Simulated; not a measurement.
Base system: WO₃ (space group P4/nmm, No. 129; a = 5.343 Å, c = 4.015 Å). Axes: x, y, z lie along a, b, c of the conventional cell.

The values are results of DFT with PBE, PAW potentials and a 420 eV plane-wave cutoff, no spin-orbit coupling, not measurements.

Before the change:

The valley order comes out as Γ 0.62 eV.

One thing is altered: uniaxial stress, 1 GPa tension along x; all other stress components relax to zero.

Q: Predict the new strain response.

A: The strain response (xx, yy, zz) is (+0.47, −0.22, −0.15) %.

Q: Predict the new valley order.

A: The valley order (the lowest conduction-band minima on the path, energy above the VBM, named in the base's zone) becomes Γ 0.61 eV; M (1/2, 1/2, 0) 1.78 eV (base: Γ 0.62 eV).

Spin-orbit coupling, missing from the scalar runs, can matter with W. The levels and masses belong to the bands next to the band gap. Stability under load was not tested beyond the relaxation.
